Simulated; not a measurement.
Al, response to strain

The parent structure is Al in the fcc (Cu type) structure (space group Fm-3m, No. 225; a = 3.9937 Å; relaxed with 0.1 eV smearing). Axes: x, y, z lie along the cube axes.

Strains are applied to the cell and any free atomic positions relax; under biaxial strain the out-of-plane vector relaxes too.

Level of theory: Kohn–Sham DFT with the r2SCAN functional, run with PAW and 500 eV plane waves, scalar-relativistic without spin-orbit coupling.

Candidates:
(a) biaxial strain +0.83 %, plane normal [111], relaxed out of plane
(b) biaxial strain +1.25 %, plane normal [111], relaxed out of plane
(c) biaxial strain +0.42 %, plane normal [111], relaxed out of plane
(d) biaxial strain +2.50 %, plane normal [111], relaxed out of plane
(e) biaxial strain +1.67 %, plane normal [111], relaxed out of plane

Notes on the quantities. in-plane stress: mean in-plane stress (compression positive).

Order them by in-plane stress, lowest first.

(d) biaxial strain +2.50 %, plane normal [111], relaxed out of plane (-3.4 GPa), (e) biaxial strain +1.67 %, plane normal [111], relaxed out of plane (-2.3 GPa), (b) biaxial strain +1.25 %, plane normal [111], relaxed out of plane (-1.8 GPa), (a) biaxial strain +0.83 %, plane normal [111], relaxed out of plane (-1.2 GPa), (c) biaxial strain +0.42 %, plane normal [111], relaxed out of plane (-0.6 GPa)

Whether these cells are dynamically stable was not tested.
